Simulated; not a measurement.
Starting structure for the (0001) surface of hcp Ru, one row in 2 of the top plane missing (bottom of the slab: a bare face, its two planes held).

```xyz
11
Lattice="2.7214 0.0000 0.0000 -2.7214 4.7136 0.0000 0.0000 0.0000 27.0000" Properties=species:S:1:pos:R:3 pbc="T T T"
Ru     1.3607     0.7856     8.1337
Ru     0.0000     3.1424     8.1337
Ru     0.0000     1.5712    10.2802
Ru    -1.3607     3.9280    10.2802
Ru     1.3607     0.7856    12.4267
Ru     0.0000     3.1424    12.4267
Ru     0.0000     1.5712    14.5733
Ru    -1.3607     3.9280    14.5733
Ru     1.3607     0.7856    16.7198
Ru     0.0000     3.1424    16.7198
Ru    -1.3607     3.9280    18.8663
```

These are PBE (plane waves to 420 eV, PAW) values and carry that method's errors.

Set-up: 11 atoms, 10.7 Å thick at the start with caps and adatoms (thin: gaps and levels are the slab's own); mesh 16x8x1; 0.1 eV smearing; dipole correction on; 4 atoms held, the rest relaxed; held to the start's symmetry, so lower structures may exist; no spin, no spin-orbit, no U. Held atoms (counted from 1): 1, 2, 3, 4.

Question: Which atoms move most when this structure relaxes, how far, and what energy is gained?

Answer: the energy falls by 0.44 eV. It is one candidate, not shown to be the stable structure of the face. Moves over a fifth of the largest (Å, atoms counted from 1):

| atom | Δx | Δy | Δz |
|---|---|---|---|
| Ru11 | 0.00 | 0.17 | -0.31 |
| Ru9 | 0.00 | 0.09 | 0.03 |
| Ru10 | 0.00 | -0.08 | -0.01 |

Path of the relaxation:

```csv
step,E − E_final (eV),largest force component (eV/Å)
1,0.436,2.041
2,0.100,0.756
3,0.018,0.328
4,0.002,0.107
5,0.000,0.042
6,0.000,0.016
```
